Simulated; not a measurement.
Consider ZrS$_{2}$ in the CdI2 type structure (space group P-3m1, No. 164; a = 3.674 Å, c = 5.860 Å; layered, stacked along the Cartesian z axis). Axes: x lies along a and z along c of the hexagonal cell.

Method: DFT with r2SCAN+rVV10, PAW potentials and a 500 eV plane-wave cutoff, without spin-orbit coupling.

Perturbation: the cell is scaled by 0.9761 in all directions, atoms relaxed at fixed cell.

Question: Predict the stress tensor and what it implies for the stiffness.

Answer: Stress of the strained cell less that of the base (GPa, compression positive):
```
   4.92    0.00    0.00
   0.00    4.92    0.00
   0.00    0.00    1.83
```

Then B = −ΔP/(ΔV/V₀) with ΔV/V₀ = -0.0700 gives secant stiffness values (nonlinear terms included at this strain): B (at held cell shape, above the free-shape value) ≈ 56 GPa.

As a check, the harmonic strain energy −½ V₀ Δσ:ε is 20 meV/atom; the computed energy rise is 18 meV/atom.

Whether these cells are dynamically stable was not tested.
